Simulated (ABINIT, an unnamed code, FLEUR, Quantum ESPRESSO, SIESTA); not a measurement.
# CsI (Pm-3m, 2 atoms in the cell) computed with different codes at matched settings

Self-consistent single point.

```xyz
2
Lattice="4.5700 0.0000 0.0000 0.0000 4.5700 0.0000 0.0000 0.0000 4.5700" Properties=species:S:1:pos:R:3 pbc="T T T"
Cs     0.0000     0.0000     0.0000
I      2.2850     2.2850     2.2850
```

Shared settings, as the unnamed code writes them: kpoints.mp_grid.grid = 4 4 4; magnetization.spin_orbit = true; scf.occupations.method = fermi_dirac; scf.occupations.width = 0.01 eV. Potentials and cutoffs stand in the table.

```json
[
 {"code": "Quantum ESPRESSO", "model": "PBE, spin-orbit coupling, PseudoDojo fully relativistic norm-conserving (PBE) pseudopotentials", "pressure (GPa)": "0.73", "gap on the mesh (eV)": "3.632", "cutoff": "70 Ry"},
 {"code": "FLEUR", "model": "PBE, all-electron FLAPW (FLEUR), scalar-relativistic valence with spin-orbit coupling in second variation", "pressure (GPa)": "–", "gap on the mesh (eV)": "3.665", "cutoff": "Kmax 3.8 1/bohr"},
 {"code": "SIESTA", "model": "GGA PBE with spin-orbit coupling, numerical atomic orbitals DZP, PseudoDojo PBE fully relativistic norm-conserving potentials (rewritten from UPF to PSML)", "pressure (GPa)": "–", "gap on the mesh (eV)": "3.453", "cutoff": "grid 300 Ry"},
 {"code": "unnamed code", "model": "PBE with spin-orbit coupling, default PAW files", "pressure (GPa)": "0.74", "gap on the mesh (eV)": "3.637", "cutoff": "420 eV"},
 {"code": "ABINIT", "model": "PBE, spin-orbit coupling, norm-conserving pseudopotentials (PseudoDojo nc-fr-04 PBE standard)", "pressure (GPa)": "0.73", "gap on the mesh (eV)": "3.632", "cutoff": "35 Ha"}
]
```

A dash marks a value that a program does not give, or that is left out as unsure.

Gaps are read on the mesh.

The spread over the programs that give each value: pressure within 0.01 GPa; gap on the mesh within 0.212 eV.

SIESTA uses small atom-centred bases, whose incompleteness enters pressures, forces and empty levels differently from a plane-wave cutoff. FLEUR treats all electrons, but the usual bases taken here (sphere radii, linearisation, local orbitals, empty states) were not tested for convergence, so the values are no reference for the others. The unnamed code's pressure is given at a fixed set of plane waves, as the other plane-wave codes print theirs. In the gap, SIESTA (by 0.179) lies more than 0.12 eV from the median of the plane-wave programs.

The starting cell has typed, rounded lattice constants, without a prior relaxation at this level.

Keys are those of the unnamed code.
